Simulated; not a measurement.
**KTaO3, response to strain**

Base system: KTaO₃ in the cubic perovskite structure (space group Pm-3m, No. 221; a = 3.952 Å). Axes: x, y, z lie along the cube axes.

Strains are applied to the cell and the out-of-plane vector relaxes. The strained cells keep the space group P4/mmm, which holds every atom at its centrosymmetric site, so polar displacements and octahedral tilts are excluded.

Method: LDA, no SOC.

Notes on the quantities. energy relative to the base: free energy F.

```json
[
 {"biaxial strain, plane normal [001], relaxed out of plane (%)": "0", "energy relative to the base (meV/atom)": "0.0"},
 {"biaxial strain, plane normal [001], relaxed out of plane (%)": "0.6", "energy relative to the base (meV/atom)": "?"},
 {"biaxial strain, plane normal [001], relaxed out of plane (%)": "1.2", "energy relative to the base (meV/atom)": "5.8"},
 {"biaxial strain, plane normal [001], relaxed out of plane (%)": "1.8", "energy relative to the base (meV/atom)": "12.9"},
 {"biaxial strain, plane normal [001], relaxed out of plane (%)": "2.4", "energy relative to the base (meV/atom)": "22.3"},
 {"biaxial strain, plane normal [001], relaxed out of plane (%)": "3", "energy relative to the base (meV/atom)": "34.2"}
]
```

Q: Fit ΔE = Aε² + Bε³ (ε in %) to the rows shown and predict the withheld row.

A: Least squares on the printed values gives A = 4.21 and B = -0.14 meV/atom (largest residual 0.1 meV/atom); this predicts 1.5 meV/atom, and the run gives 1.5 meV/atom, in agreement.

Whether these cells are dynamically stable was not tested.
